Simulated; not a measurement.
**Hypothetical P6_3/mmc SnSe2: stacking variants**

Consider SnSe2 in the 2H-MoS2 type structure (space group P6_3/mmc, No. 194; a = 3.795 Å, c = 12.028 Å; a hypothetical phase, not in the database extracts checked; layered, stacked along the Cartesian z axis).

Each stacking is fully relaxed; a/√3 is a third of the long diagonal of a hexagonal layer's cell, and shifts in brackets are in units of the in-plane vectors.

Computed with r2SCAN+rVV10, PAW, 500 eV (scalar-relativistic without spin-orbit coupling), earlier PAW set.

Notes on the quantities. energy relative to the base: σ→0; to 0.01 eV only: unlike meshes or grids.

| variant | density | energy relative to the base | shortest interatomic distance | band gap |
|---|---|---|---|---|
| base | 6.12 g/cm³ | 0.00 eV/atom | 2.779 Å | zero |
| two layers a cell, second shifted by a/√3 one way, start P-6m2 | 6.08 g/cm³ | 0.00 eV/atom | 2.771 Å | zero |
| one layer a cell, next layer shifted by a/√3 one way, start R3m | 6.13 g/cm³ | 0.00 eV/atom | 2.772 Å | zero |
| one layer a cell, next layer not shifted, start P-6m2 | 5.33 g/cm³ | -0.03 eV/atom | 2.470 Å | 0.37 eV |
| two layers a cell, second turned by 180° and shifted by a/√3 the other way, start P6_3/mmc | 6.18 g/cm³ | 0.00 eV/atom | 2.786 Å | zero |
| two layers a cell, second turned by 180° and shifted by a/√3 one way, start P6_3/mmc | 5.40 g/cm³ | +0.02 eV/atom | 2.517 Å | zero |

In the variants with shortest distances of 2.470 Å and 2.517 Å, Se atoms of neighbouring layers sit directly above each other and have bonded during relaxation: these distances are Se–Se bonds between the layers, and the two cells are no longer stacks of separate layers. In the other rows the shortest distance is Sn–Se within a layer.

Whether these cells are dynamically stable was not tested. All final runs are without spin polarisation. A zero or small gap of SnSe2 can be the functional's error rather than a property of the material.
